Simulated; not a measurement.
Consider the following.

```yaml
crystal:
  lattice:
    - [3.76170, 0.00000, 0.00000]
    - [-1.88085, 3.35766, 0.00000]
    - [0.00000, 0.00000, 6.32927]
  atoms:
    - { symbol: Zn, position: [0.66667, 0.33334, 0.99889] }
    - { symbol: Zn, position: [0.33333, 0.66666, 0.49889] }
    - { symbol: S, position: [0.66282, 0.32565, 0.62631] }
    - { symbol: S, position: [0.33718, 0.67435, 0.12631] }
```

No spin polarisation.

Level of theory: PBE, PAW, 420 eV (spin-orbit coupling left out), earlier PAW set. Γ-centred 10×10×5 mesh, Fermi–Dirac width 0.05 eV.

Task: Predict the valence-band top at Γ, band gap, space group and electron mass.

Result: The valence-band top at Γ (three highest levels, from the VBM) is 0.00, -0.13, -0.20 eV. The band gap is 2.01 eV and the space group is Cmc2_1 (No. 36). The electron mass (principal values) is 0.15, 0.18, 0.19 mₑ (at Γ).

Load acts through the strain it causes; cell and atoms are relaxed under it. Effective masses come from finite differences of ±0.01 Å⁻¹. Beyond what the load breaks, stability against distortions was not tested. The cell was made from ZnS in the wurtzite structure (space group P6_3mc, No. 186) by this change: uniaxial stress, 2 GPa compression along x.
